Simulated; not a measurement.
Starting geometry of a relaxation of a model of amorphous Ta16O39, as a machine-learned potential (CHGNet) left it. It is a model cell: composition and starting density were chosen by hand, and all elements were melted together. Formal charges leave 2 electrons over.

```xyz
55
Lattice="9.0792 0.0000 0.0000 0.0000 9.0792 0.0000 0.0000 0.0000 9.0792" Properties=species:S:1:pos:R:3 pbc="T T T"
Ta     3.3233     7.0316     5.8274
Ta     5.0573     0.8365     1.3511
Ta     0.0122     7.9445     6.8363
Ta     1.2474     6.5471     2.7200
Ta     5.7682     8.9612     4.6484
Ta     2.1149     2.2515     1.6659
Ta     5.5574     3.8122     2.4502
Ta     7.9605     5.5886     8.9314
Ta     2.0190     4.0441     7.4695
Ta     0.0905     0.8707     3.6937
Ta     4.7153     3.3204     5.7770
Ta     8.1641     4.5101     5.3879
Ta     3.9856     6.3303     0.3918
Ta     8.6272     3.8592     2.4217
Ta     2.8345     0.8164     7.8273
Ta     6.1514     8.1754     8.2849
O      4.8140     5.4426     1.8527
O      6.2716     2.0360     2.3542
O      5.3831     1.5527     5.4885
O      0.5798     8.2730     2.7809
O      4.4010     3.6791     3.9954
O      2.2937     6.7548     1.1399
O      1.1374     8.9738     7.9749
O      6.4349     3.9607     6.2164
O      7.3829     0.0251     3.7495
O      2.5894     6.7447     4.0414
O      4.0459     2.7355     1.5006
O      8.5122     2.7228     4.1078
O      2.9296     0.6111     0.8203
O      3.0999     8.9366     6.0972
O      0.5329     4.7906     8.4584
O      4.9628     7.9471     0.9672
O      8.6655     5.9020     1.6365
O      6.0999     6.1324     8.6206
O      5.1182     7.1954     5.0767
O      1.4530     6.7287     6.5462
O      0.2087     5.3039     3.9659
O      8.1770     7.5383     8.6229
O      4.7578     0.7187     8.2229
O      0.3205     0.1867     5.4503
O      1.5004     4.1203     2.1003
O      1.9730     1.4935     3.3930
O      6.7657     0.4121     0.4438
O      0.0670     2.0172     1.7821
O      6.9973     8.5420     6.5665
O      1.8097     2.4402     8.6437
O      7.2037     4.0504     0.9907
O      6.9788     4.5643     3.5855
O      4.6581     0.1618     3.1621
O      0.5814     3.6927     6.1717
O      3.3961     4.9150     6.1623
O      3.1521     2.4649     6.6739
O      4.1473     7.2885     7.7131
O      8.0884     6.0037     6.5881
O      3.3545     4.7158     8.6807
```

Calculation: PBE, scalar-relativistic without spin-orbit coupling (plane waves to 420 eV, PAW). Sampling: the zone centre alone; Fermi-Dirac width 0.02 eV; no spin polarisation. The cell may change its volume, not its shape.

Cut-offs for bonds: Ta-Ta 3.12 Å, Ta-O 2.44 Å, O-O 1.58 Å. Two cations that share two anions don't count as bonded, nor two that share one unless they lie closer than Ta-Ta 3.04 Å.

Task: What does the relaxation do?

Result: The energy falls by 23 meV/atom in 23 steps, and the largest force component goes from 1.31 to 0.022 eV/Å. Self-consistency was reached. The volume changes by +5.0 %, to 785.6 Å³ (the energy change holds a step of up to some meV/atom where a fresh plane-wave basis is taken at the new cell). Stress components of up to 2.5 GPa stay. Mean coordination at one set of cut-offs (metal atoms count anions alone where O, N, F or Cl are present): Ta 6.00 to 5.88, O 2.46 to 2.41. A later run seeded with moments lost them.

Task: Which 12 atoms move most, and how (Å, apart from the cell's own change and a common shift)?

Result: 
```
atom     dx     dy     dz
----  -----  -----  -----
O54    0.14   0.36  -0.74
O55   -0.43   0.27  -0.05
O17   -0.07  -0.38  -0.22
O31   -0.28  -0.06  -0.19
O45   -0.31   0.10   0.04
O22    0.17  -0.03   0.25
O38   -0.03  -0.15  -0.27
O26   -0.08   0.20   0.17
O43   -0.10  -0.22   0.11
O53    0.15  -0.21  -0.01
Ta8    0.04  -0.04   0.25
Ta7    0.18  -0.15  -0.04
```
